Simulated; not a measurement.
**Worked sum: formation energy of BN (P6₂22) from the elements**

Subject: the formation energy of BN (P6₂22) from the elements. Reaction: B (R-3m) + 1/2 N2 (gas) → BN (P6₂22). A negative value means that the right-hand side lies lower. The value is per atom of the solid.

BN (P6₂22), 6 atoms in the cell; this is a structure built by hand that this text hasn't matched to a measured one. Conventional cell: a = b = 2.595 Å, c = 5.799 Å, α = β = 90.00°, γ = 120.00°.

The program with PAW potentials; structures come from PBE+D3(BJ) relaxations, nuclei static, no net charge. The program runs with its default PAW set. Other levels take these structures. The lattices are those relaxed with PBE+D3(BJ), so at other levels the solids can be strained, which adds to the spread. A dispersion term (D3(BJ), or D4 for r2SCAN) was computed beside these levels and is taken off wherever the name lacks it.

Total energies of the cells in eV, at zero smearing width. They compare only within one column; the weights balance every element.

| cell | atoms | weight | PBE | RPBE |
|---|---|---|---|---|
| BN (P6₂22) | 6 | +4 | -1621.21045 | -1628.66987 |
| B (R-3m) | 12 | −1 | -1870.94383 | -1883.98291 |
| N2 (gas) | 2 | −6 | -768.02626 | -771.50821 |

PBE: 4 × (-1621.21045) − (-1870.94383) − 6 × (-768.02626) = -5.740 eV; dividing by 24 atoms gives -0.24 eV/atom.

RPBE: 4 × (-1628.66987) − (-1883.98291) − 6 × (-771.50821) = -1.647 eV; dividing by 24 atoms gives -0.07 eV/atom.

What follows from the PBE value: A formula unit of BN has 2 atoms, so it forms with -0.2392 × 2 = -0.478 eV, or -46.1 kJ/mol at 96.485 kJ/mol per eV.
